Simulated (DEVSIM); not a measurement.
Device: CdTe p-n junction from an implanted or diffused profile, at 300 K.

```csv
layer (left to right),material,thickness (μm),Nd (cm⁻³),τn (s),τp (s)
1,CdTe,8.60,1.3e14,1.1e-9,1.1e-9
```

Added acceptor profile: 2e17 cm⁻³ × exp(−(x − 0 μm)²/(2·(0.024 μm)²)). Left contact: ohmic. Right contact: ohmic. Voltage is applied to the left contact. Recombination: SRH at mid-gap. Mobility is constant in doping.

This is a model device: material constants are rounded textbook-type values typed into the input, and sizes, dopings and lifetimes were drawn at random. Values at 300 K.

```
parameter        CdTe
-------------  ------
gap (eV)          1.5
affinity (eV)    4.28
permittivity     10.2
Nc (cm⁻³)        8e17
Nv (cm⁻³)      1.8e19
μn (cm²/Vs)      1000
μp (cm²/Vs)        80
```

DEVSIM, 1D drift-diffusion, Boltzmann statistics, complete ionisation; no tunnelling, impact ionisation, image-force lowering or self-heating.

Q: Tabulate band edges, carrier densities and field at zero bias.

A: Energies count from the Fermi level of the right contact; mesh points crowd at the junctions.

```
x (μm)   Ec (eV)  Ev (eV)  n (cm⁻³)  p (cm⁻³)  field (V/cm)
-------  -------  -------  --------  --------  ------------
0.000      1.384   -0.116     < 1e2    2.0e17         -4200
0.01586    1.375   -0.125     < 1e2    1.4e17         -8200
0.03144    1.358   -0.142     < 1e2    7.3e16        -13000
0.04656    1.337   -0.163     < 1e2    3.3e16        -14000
0.06672    1.310   -0.190     < 1e2    1.2e16        -12000
0.08160    1.294   -0.206     < 1e2    6.2e15        -10000
0.09696    1.279   -0.221     < 1e2    3.5e15         -8900
0.1183     1.261   -0.239     < 1e2    1.8e15         -7900
0.1494     1.238   -0.262     < 1e2    7.1e14         -7200
0.2100     1.196   -0.304     < 1e2    1.4e14         -6700
0.3280     1.119   -0.381     < 1e2    7.3e12         -6300
0.6674     0.918   -0.582       300     3.0e9         -5500
1.219      0.647   -0.853     1.1e7     85000         -4300
2.293      0.321   -1.179    3.2e12     < 1e2         -1800
5.235      0.226   -1.274    1.3e14     < 1e2           ≈ 0
6.854      0.226   -1.274    1.3e14     < 1e2           ≈ 0
7.699      0.226   -1.274    1.3e14     < 1e2           ≈ 0
8.141      0.226   -1.274    1.3e14     < 1e2           ≈ 0
8.418      0.226   -1.274    1.3e14     < 1e2           ≈ 0
8.517      0.226   -1.274    1.3e14     < 1e2           ≈ 0
8.568      0.226   -1.274    1.3e14     < 1e2           ≈ 0
8.600      0.226   -1.274    1.3e14     < 1e2           ≈ 0
```
